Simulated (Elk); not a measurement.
A self-consistent single point of ZrC (I4mm, 2 atoms in the cell) with Elk.

Method of the run: PBE, all-electron FP-LAPW, Elk's shipped species files, default APW+lo basis (Elk).

The change in words: lattice scaled by 0.98; rgkmax: default → 10.84. Reference geometry:
```xyz
2
Lattice="0.0000 2.3571 2.3571 2.3571 0.0000 2.3571 2.3571 2.3571 0.0000" Properties=species:S:1:pos:R:3 pbc="T T T"
Zr     0.0000     0.0000     0.0500
C      2.3571     2.3571     2.3571
```

Reference input (self-consistent single point, DFT, PBE, all-electron FP-LAPW, Elk's shipped species files, default APW+lo basis): xctype = 20; swidth = 0.00367493 Ha; ngridk = 4 4 4; rmtscf = 0.93; maxscl = 100. This run's input differs from it in these lines:

```diff
@@ -5,2 +5,5 @@
   20
+
+rgkmax
+  10.84
 
@@ -16,3 +19,3 @@
 scale
-  6.299160297
+  6.173177091
```

Output, abridged:

```
│ Self-consistent loop started │
│ Loop number : 1 │
 total energy                :      12793445.0100
│ Loop number : 2 │
 total energy                :     -39614.2881678
RMS change in Kohn-Sham potential (target) :    543.4709579     (  0.1000000000E-05)
Absolute change in total energy (target)   :    12833059.30     (  0.1000000000E-03)
│ Loop number : 3 │
 total energy                :     -65902.6979830
RMS change in Kohn-Sham potential (target) :    946.4456762     (  0.1000000000E-05)
Absolute change in total energy (target)   :    3234553.234     (  0.1000000000E-03)
│ Loop number : 4 │
   [... lines left out ...]
Absolute change in total energy (target)   :    26879.52080     (  0.1000000000E-03)
│ Loop number : 98 │
 total energy                :     -19478.4986508
RMS change in Kohn-Sham potential (target) :    247.0410939     (  0.1000000000E-05)
Absolute change in total energy (target)   :    10447.82661     (  0.1000000000E-03)
│ Loop number : 99 │
 total energy                :     -1990.10176745
RMS change in Kohn-Sham potential (target) :    40.06802565     (  0.1000000000E-05)
Absolute change in total energy (target)   :    14876.44023     (  0.1000000000E-03)
│ Loop number : 100 │
Reached self-consistent loops maximum

Energies :
 Fermi                       :      37.3859291390
 total energy                :     -16592.8694352

Density of states at Fermi energy :    2.125890833
 (states/Hartree/unit cell)

Estimated indirect band gap :    3.525181869
 from k-point      3 to k-point      1
Estimated direct band gap   :    6.481221299
 at k-point      1

Charges :
 core                        :    30.00000000
 valence                     :    16.00000000
 interstitial                :    9.968102636
 muffin-tins (core leakage)
  species :    1 (Zr)
   atom    1                 :    32.55450047     (  0.1643930350E-05)
  species :    2 (C)
   atom    1                 :    3.477396892     (  0.8404626929E-05)
 total in muffin-tins        :    36.03189736
 total calculated charge     :    34.19252014
 total charge                :    46.00000000
 error                       :    11.80747986

│ Self-consistent loop stopped │
```

The run ended unconverged after 100 iterations. 

The starting cell has typed, rounded lattice constants, without a prior relaxation at this level. Its lattice was rescaled by up to half a per cent. One atom was moved a little off its site on purpose. For this run, on top of that: lattice scaled by 0.98. Values depend on the basis (sphere radii, cutoffs, local orbitals), which need not be converged. The self-consistent loop diverged: the total energy still jumps by thousands of hartree from one loop to the next, and the integrated charge misses the electron count by about 11.8. The reference input, with the default rgkmax, converged in 17 loops.

The printed energies, Fermi level, band gaps and charges are therefore numerical debris and say nothing about ZrC.

Cost on one core of a shared machine: roughly 2 min.
